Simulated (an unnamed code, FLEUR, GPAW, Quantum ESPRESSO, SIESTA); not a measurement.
## Code comparison for NaFeO3 (Pm-3m, 5 atoms in the cell)

Self-consistent single point, at a second geometry (lattice scaled by 0.98). First geometry:

```yaml
crystal:
  lattice:
    - [3.74927, 0.00000, 0.00000]
    - [0.00000, 3.74927, 0.00000]
    - [0.00000, 0.00000, 3.74927]
  atoms:
    - { symbol: Na, position: [0.00000, 0.00000, 0.00000] }
    - { symbol: Fe, position: [0.50000, 0.50000, 0.50000], spin: 4.0 }
    - { symbol: O, position: [0.50000, 0.50000, 0.00000] }
    - { symbol: O, position: [0.00000, 0.50000, 0.50000] }
    - { symbol: O, position: [0.50000, 0.00000, 0.50000] }
```
(The spins are starting values, not results.)

Shared settings, as the unnamed code writes them: kpoints.mp_grid.grid = 9 9 9; scf.occupations.method = gaussian; scf.occupations.width = 0.05 eV. Potentials and cutoffs stand in the table.

```tsv
code	model	ΔF from the first geometry (meV/atom)	pressure (GPa)	size of the net moment (μB/atom)	cutoff
SIESTA	GGA PBEsol, numerical atomic orbitals DZP, PseudoDojo PBEsol standard norm-conserving potentials (rewritten from UPF to PSML)	-15.3	1.15	0.78	grid 400 Ry
GPAW	PBEsol, GPAW PAW datasets PBEsol (made by gpaw-setup)	–	–	0.78	950 eV
Quantum ESPRESSO	PBEsol, PseudoDojo standard norm-conserving (PBESOL) pseudopotentials	-15.8	0.77	0.78	90 Ry
unnamed code	PBEsol, PAW files made with PBE	-14.2	0.70	0.78	420 eV
FLEUR	PBEsol, all-electron FLAPW (FLEUR), scalar-relativistic valence	–	–	0.78	Kmax 4.8 1/bohr
```

For the unnamed code (by 0.6 GPa) the energy change implies a higher mean pressure, against the two pressures, than for the other programs: a sign of finite-basis (Pulay) stress.

A dash marks a value that a program does not give, or that is left out as unsure.

On the unnamed code's run: the magnetic order is the one reached from the typed start; others were not searched systematically.

The spread over the programs that give each value: pressure within 0.45 GPa; size of the net moment within 0.00 μB/atom.

SIESTA uses small atom-centred bases, whose incompleteness enters pressures, forces and empty levels differently from a plane-wave cutoff. FLEUR treats all electrons, but the usual bases taken here (sphere radii, linearisation, local orbitals, empty states) were not tested for convergence, so the values are no reference for the others. The unnamed code's pressure is given at a fixed set of plane waves, as the other plane-wave codes print theirs; with its correction for the finite basis it is 1.24 GPa (the shift of 0.54 GPa shows how far the cutoff is from converged). The pressure of GPAW is left out: its cutoff lies under the one at which its stress was checked. Its energy change is left out too: it lies far from the others', probably because its run at the first geometry reached another electronic or magnetic state.

The starting cell comes from a database of computed structures (which also holds hypothetical and non-ambient phases and stackings), without a prior relaxation at this level. Its lattice was rescaled by a random factor within 2.5 % of one. For this run, on top of that: lattice scaled by 0.98.

Left out of this page: ABINIT (with a known weakness of the program).

Keys are those of the unnamed code.
